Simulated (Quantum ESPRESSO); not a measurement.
A user runs Quantum ESPRESSO on Mg₁₄CuSn (Amm2, 16 atoms in the cell) and asks whether the run is sound. The aim is a self-consistent single point with DFT, PBEsol, plane waves, SSSP 1.1.2 efficiency (PBE) pseudopotentials.

Input:

```fortran
&CONTROL
   calculation = 'scf',
   prefix = 'scf',
   outdir = './tmp',
   pseudo_dir = './',
   tprnfor = .true.,
   tstress = .true.,
/
&SYSTEM
   ibrav = 0,
   nat = 16,
   ntyp = 3,
   ecutwfc = 25,
   ecutrho = 200,
   occupations = 'smearing',
   smearing = 'fermi-dirac',
   degauss = 0.0073499,
   input_dft = 'pbesol',
/
&ELECTRONS
   conv_thr = 1.0e-11,
   mixing_beta = 0.5,
/
ATOMIC_SPECIES
Mg    24.3050  Mg.pbe-n-kjpaw_psl.0.3.0.UPF
Cu    63.5460  Cu_pbe_v1.2.uspp.F.UPF
Sn   118.7100  Sn_pbe_v1.uspp.F.UPF
CELL_PARAMETERS {angstrom}
  10.2155570000     0.0000000000     0.0000000000
   0.0000000000     3.1094260000     5.3410530000
   0.0000000000    -3.1094260000     5.3410530000
ATOMIC_POSITIONS {crystal}
Mg    0.0000000000    0.1660800000    0.1660800000
Mg    0.0000000000    0.6660900000    0.6660900000
Mg    0.5000000000    0.1653800000    0.6665000000
Mg    0.5000000000    0.6665000000    0.1653800000
Mg    0.0000000000    0.1673200000    0.6668600000
Mg    0.0000000000    0.6668600000    0.1673200000
Mg    0.2549200000    0.3304500000    0.8388300000
Mg    0.7450800000    0.8388300000    0.3304500000
Mg    0.7450800000    0.3304500000    0.8388300000
Mg    0.2549200000    0.8388300000    0.3304500000
Mg    0.2541700000    0.3309200000    0.3309200000
Mg    0.7458300000    0.3309200000    0.3309200000
Mg    0.2476000000    0.8335600000    0.8335600000
Mg    0.7524000000    0.8335600000    0.8335600000
Cu    0.5000000000    0.1665400000    0.1665400000
Sn    0.5000000000    0.6677200000    0.6677200000
K_POINTS {automatic}
2 5 5  0 0 0
```

The program printed (abridged):

```
     file Mg.pbe-n-kjpaw_psl.0.3.0.UPF: wavefunction(s)  3S renormalized

     Message from routine setup:
     using ibrav=0 with symmetry is DISCOURAGED, use correct ibrav instead
     G-vector sticks info
     --------------------
   [... lines left out ...]
        11        Mg     tau(  11) = (   0.2541700   0.0000000   0.3460333  )
        12        Mg     tau(  12) = (   0.7458300   0.0000000   0.3460333  )
        13        Mg     tau(  13) = (   0.2476000   0.0000000   0.8716291  )
        14        Mg     tau(  14) = (   0.7524000   0.0000000   0.8716291  )
        15        Cu     tau(  15) = (   0.5000000   0.0000000   0.1741460  )
        16        Sn     tau(  16) = (   0.5000000   0.0000000   0.6982151  )

     number of k points=    18  Fermi-Dirac smearing, width (Ry)=  0.0073
                       cart. coord. in units 2pi/alat
        k(    1) = (   0.0000000   0.0000000   0.0000000), wk =   0.0400000
        k(    2) = (   0.0000000  -0.3285351   0.1912648), wk =   0.1600000
        k(    3) = (   0.0000000  -0.6570703   0.3825297), wk =   0.1600000
   [... 15 lines left out ...]

     Dense  grid:   109449 G-vectors     FFT dimensions: (  90,  54,  54)

     Smooth grid:    38703 G-vectors     FFT dimensions: (  64,  40,  40)

     Initial potential from superposition of free atoms

     starting charge      58.9870, renormalised to      61.0000
     Self-consistent Calculation

     iteration #  1     ecut=    25.00 Ry     beta= 0.50

     total energy              =   -1021.22119179 Ry
     estimated scf accuracy    <       5.63777959 Ry

     iteration #  2     ecut=    25.00 Ry     beta= 0.50

     total energy              =   -1013.40429513 Ry
     estimated scf accuracy    <     150.29999096 Ry

     iteration #  3     ecut=    25.00 Ry     beta= 0.50

     total energy              =   -1023.47471394 Ry
     estimated scf accuracy    <       7.38126297 Ry

   [... 14 blocks of this kind left out ...]

     iteration # 18     ecut=    25.00 Ry     beta= 0.50

     total energy              =   -1024.23387045 Ry
     estimated scf accuracy    <          3.6E-11 Ry

     iteration # 19     ecut=    25.00 Ry     beta= 0.50
     End of self-consistent calculation

     the Fermi energy is     5.0052 ev

!    total energy              =   -1024.23387045 Ry
     estimated scf accuracy    <          1.0E-12 Ry
     smearing contrib. (-TS)   =      -0.01641651 Ry
     internal energy E=F+TS    =   -1024.21745393 Ry

     convergence has been achieved in  19 iterations

     Forces acting on atoms (cartesian axes, Ry/au):

     atom    1 type  1   force =     0.00000000    0.00000000    0.00011211
     atom    2 type  1   force =     0.00000000    0.00000000   -0.00100381
     atom    3 type  1   force =     0.00000000   -0.00045040   -0.00138755
     atom    4 type  1   force =     0.00000000    0.00045040   -0.00138755
   [... lines left out ...]

     Total force =     0.013993     Total SCF correction =     0.000000

          total   stress  (Ry/bohr**3)                   (kbar)     P=     -210.32
  -0.00142320   0.00000000   0.00000000         -209.36        0.00        0.00
   0.00000000  -0.00143278   0.00000000            0.00     -210.77        0.00
   0.00000000   0.00000000  -0.00143317            0.00        0.00     -210.83

   JOB DONE.
```

Question: Can these results be used? Check the input.

Answer: The run is not sound. The fault is an energy in the wrong unit: the cutoff `ecutwfc` was meant as 25 Ha (50 Ry) but is read as 25 Ry, which is too low. A bare number is read in the key's own unit, and eV, Ry (13.6 eV) and Ha (27.2 eV) lie far apart, so the setting ends up far from the one that was meant. To fix it, convert the value to the unit that the key expects. The run converged in 19 iterations without an error; against the sound input the free energy rises by 457 meV/atom, the pressure goes from 0.50 to -21.03 GPa and the largest force goes from 0.166 to 0.153 eV/Å. The full log also holds “c_bands:  5 eigenvalues not converged”, but this is no sign of the fault: the sound run prints such messages too, and both runs converge.

An input that runs soundly differs in these lines (not the only fix; some lines may just follow from the change or write a value another way):
```diff
-   ecutwfc = 25,
-   ecutrho = 200,
+   ecutwfc = 50,
+   ecutrho = 400,
```

With that input, the run converged in 17 iterations: free energy E − TS -13942.7197 eV; Fermi level (on the code's own zero) 5.00 eV; pressure 0.50 GPa; largest force (vector length) 0.166 eV/Å (DFT, PBEsol, plane waves, SSSP 1.1.2 efficiency (PBE) pseudopotentials).

On the sound input: the starting cell comes from a database of computed structures (which also holds hypothetical and non-ambient phases and stackings), without a prior relaxation at this level. Its lattice was rescaled by a random factor within 2.5 % of one. Spin polarisation is off.
